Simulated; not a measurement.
**Effect of biaxial strain +0.91 %, plane normal [001], relaxed out of plane on PbI2**

The reference is PbI2 in the CdI2 type structure (space group P-3m1, No. 164; a = 4.5599 Å, c = 7.0539 Å). Axes: x lies along a and z along c of the hexagonal cell.

Perturbation: biaxial strain +0.91 %, plane normal [001], relaxed out of plane (Cartesian); in-plane vectors clamped, the third vector and the atoms free.

Level of theory: DFT with r2SCAN+rVV10, PAW potentials and a 500 eV plane-wave cutoff, no spin-orbit coupling. Settings: 8×8×5 k-points, 0.05 eV Fermi–Dirac smearing.

```json
[
 {"quantity": "volume per atom", "base": "42.34 Å³", "changed": "42.75 Å³", "shift": "+0.41 Å³"},
 {"quantity": "shortest interatomic distance", "base": "3.236 Å", "changed": "3.242 Å", "shift": "+0.006 Å"},
 {"quantity": "pressure (mean of the normal stresses, compression positive)", "base": "0.00 GPa", "changed": "-0.17 GPa", "shift": "-0.17 GPa"},
 {"quantity": "band gap", "base": "2.58 eV", "changed": "2.57 eV", "shift": "-0.015 eV"},
 {"quantity": "gap character", "base": "direct at A", "changed": "direct at A", "shift": "–"},
 {"quantity": "width of the top valence band", "base": "0.92 eV", "changed": "0.84 eV", "shift": "-0.08 eV"},
 {"quantity": "electron mass", "base": "1.3 mₑ along k, 0.24 mₑ across (at A)", "changed": "1.4 mₑ along k, 0.25 mₑ across (at A)", "shift": "–"},
 {"quantity": "hole mass", "base": "0.61 mₑ along k, 1.0 mₑ across (at A)", "changed": "0.70 mₑ along k, 1.0 mₑ across (at A)", "shift": "–"},
 {"quantity": "valley order (the lowest conduction-band minima on the path, energy above the VBM, named in the base's zone)", "base": "–", "changed": "A (0, 0, 1/2) 2.57 eV; M (0, 1/2, 0) 3.22 eV", "shift": "–"},
 {"quantity": "out-of-plane strain", "base": "–", "changed": "-0.84 %", "shift": "–"},
 {"quantity": "ratio −ε⊥/ε∥", "base": "–", "changed": "0.92", "shift": "–"},
 {"quantity": "mean in-plane stress (compression positive)", "base": "–", "changed": "-0.3 GPa", "shift": "–"}
]
```

With I and Pb present, leaving out spin-orbit coupling can change the band edges. Masses are band curvatures over ±0.01 Å⁻¹ around the edge. Along k means along the line from Γ to the band edge. Whether these cells are dynamically stable was not tested.
